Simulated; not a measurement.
The reference is ZnS in the wurtzite structure (space group P6_3mc, No. 186; a = 3.8453 Å, c = 6.3052 Å). Axes: x lies along a and z along c of the hexagonal cell.

Computed with PBE/PAW, no spin-orbit coupling.

The change: uniaxial strain ε_xx = +1.20 %, all other strain components held at zero, atoms relaxed at fixed cell.

Predict the stress tensor and what it implies for the stiffness.

Stress of the strained cell less that of the base (GPa, compression positive):
```
  -1.35    0.00    0.00
   0.00   -0.60    0.00
   0.00    0.00   -0.45
```

Then −Δσ_ii/ε with ε = 0.0120 gives relaxed-ion elastic constants: C11 ≈ 112 GPa, C12 ≈ 50 GPa and C13 ≈ 37 GPa.

Stability against distortions was not tested.
